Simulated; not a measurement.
The reference is MoTe2 (space group P6_3/mmc, No. 194; a = 3.497 Å, c = 13.696 Å; layered, stacked along the Cartesian z axis). Axes: x lies along a and z along c of the hexagonal cell.

Computed with DFT with PBE-D3(BJ), PAW potentials and a 420 eV plane-wave cutoff, no spin-orbit coupling.

For the base:

The smallest direct gap is 1.03 eV, the band gap is 0.60 eV and the valence-band top at Γ comes out as 0.00, -0.18, -1.01 eV.

Now apply this change: the cell is stretched by 3.00 % along x with no lateral relaxation, atoms relaxed at fixed cell.

Problem. What happens to the smallest direct gap, band gap, largest internal atomic displacement, valence-band top at Γ and energy relative to the base?

Solution. The smallest direct gap decreases by 0.066 eV (1.03 eV → 0.97 eV); the band gap shrinks by 0.01 eV (0.60 eV → 0.59 eV); the largest internal atomic displacement comes out as 0.024 Å; the valence-band top at Γ (three highest levels, from the VBM) changes from 0.00, -0.18, -1.01 eV to 0.00, -0.14, -1.08 eV; the energy goes up by 8.3 meV/atom.

With Te present, leaving out spin-orbit coupling can change the band edges. The cells carry an imposed strain or load. Whether these cells are dynamically stable was not tested. The D3 term's C6 switches between coordination references near this geometry, which can add small steps to energies.
